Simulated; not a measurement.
# Li2Se: energy against strain

Li2Se (antifluorite, Fm-3m, 17.508 Å³/atom at rest) under an equal strain ε in the (001) plane with the normal axis free, as in a coherent film. PBEsol in a plane-wave DFT program (PAW, default set), 420 eV, 10×10×10 Γ-centred mesh, Fermi-Dirac smearing 0.05 eV; ions are relaxed within the symmetry of each cell.

Here s stands for strain and y for E less E0.

```
strain (%)  E less E0 (meV/atom)
----------  --------------------
-3.00                          ?
-1.50                       1.94
-1.00                       0.86
-0.50                       0.22
0.00                        0.00
0.50                        0.20
1.00                        0.82
1.50                        1.84
```

Using a parabola, estimate the missing y at s = -3.00 from the other rows, showing the fit.

Least squares gives y = 0.000 - 0.0286·s + 0.8400·s². Residuals (row less fit): 0.007, -0.009, -0.004, 0.000, 0.004, 0.009, -0.007; standard error 0.008 (degrees of freedom: 4). Twice the quadratic coefficient over the volume, 2 × 0.8400 meV × 10⁴ × 0.1602 / 17.508 Å³, is twice the biaxial elastic modulus of this plane = 154 ± 0.7 GPa. At the withheld row, y = 0.000 - 0.0286 × (-3.0) + 0.8400 × (-3.0)² = 7.646 meV/atom. The calculation gives 7.93 meV/atom, 0.284 meV/atom above the prediction (3.6 % of the range of y in the table). The row lies outside the fitted rows, so this is an extrapolation. From the scatter of the fitted rows alone, a prediction at this place has a standard error of 0.032 meV/atom, so the miss is 8.9 times that.

One order more, fitted to all 13 runs of the series, follows each within 0.01, so the miss is the next term of a smooth law. Rows are the converged runs of the series near zero and its far end; series whose fitted rows scatter by over a few per cent of the range, as at a crossing or softening among them, aren't shown in this form. Most that stay on the fit to the last digits aren't either.
